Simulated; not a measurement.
Mg2Si: response to strain

Take Mg$_{2}$Si (space group Fm-3m, No. 225) as the base.

```
Mg2Si
1.0
    0.00000     3.16274     3.16274
    3.16274     0.00000     3.16274
    3.16274     3.16274     0.00000
Si Mg
1 2
Cartesian
  0.00000   0.00000   0.00000
  1.58137   1.58137   1.58137
  4.74410   4.74410   4.74410
```

Cartesian axes are those of the cell as printed.

Strains are applied to the cell and any free atomic positions relax; under biaxial strain the out-of-plane vector relaxes too.

The values are results of PBEsol (PAW; 420 eV plane waves; no spin-orbit coupling), earlier PAW set, not measurements.

Computed cases, in order: biaxial strain −3.77 %, plane normal [111], relaxed out of plane; biaxial strain −0.74 %, plane normal [111], relaxed out of plane; biaxial strain −0.73 %, plane normal [111], relaxed out of plane; the unstrained base.

Q: Between which two neighbouring cases does the band gap open or close?

A: Between biaxial strain −3.77 %, plane normal [111], relaxed out of plane (zero) and biaxial strain −0.74 %, plane normal [111], relaxed out of plane (0.08 eV). The whole series: biaxial strain −3.77 %, plane normal [111], relaxed out of plane: zero; biaxial strain −0.74 %, plane normal [111], relaxed out of plane: 0.08 eV; biaxial strain −0.73 %, plane normal [111], relaxed out of plane: 0.08 eV; the unstrained base: 0.12 eV.

Whether these cells are dynamically stable was not tested. The final runs are not spin-polarised. The zero or small gap of Mg2Si can change with the level of theory.
